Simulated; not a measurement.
Consider CsSnI$_{3}$ in the cubic perovskite structure (space group Pm-3m, No. 221; a = 6.031 Å). Axes: x, y, z lie along the cube axes.

All numbers come from LDA, no spin-orbit coupling.

Strains are applied to the cell and any free atomic positions relax.

One change was made to it. Results:

The pressure (mean of the normal stresses, compression positive) goes from zero to 0.4 GPa; the energy increases by 2.5 meV/atom.

Which of these changes matches the shifts?
(A) uniaxial strain ε_zz = −2.40 %
(B) uniaxial strain ε_zz = −1.20 %
(C) uniaxial strain ε_zz = −3.00 %
(D) uniaxial strain ε_zz = −1.80 %
(E) uniaxial strain ε_zz = −0.60 %

D, uniaxial strain ε_zz = −1.80 %. For comparison, the energy relative to the base in the other runs: uniaxial strain ε_zz = −3.00 % gives +7.3 meV/atom; uniaxial strain ε_zz = −1.20 % gives +1.1 meV/atom; uniaxial strain ε_zz = −2.40 % gives +4.6 meV/atom; uniaxial strain ε_zz = −0.60 % gives +0.3 meV/atom.

No phonon test of stability was made. The final runs are not spin-polarised. Many cubic perovskites are stable only at high temperature; tilts and polar distortions were not tested.
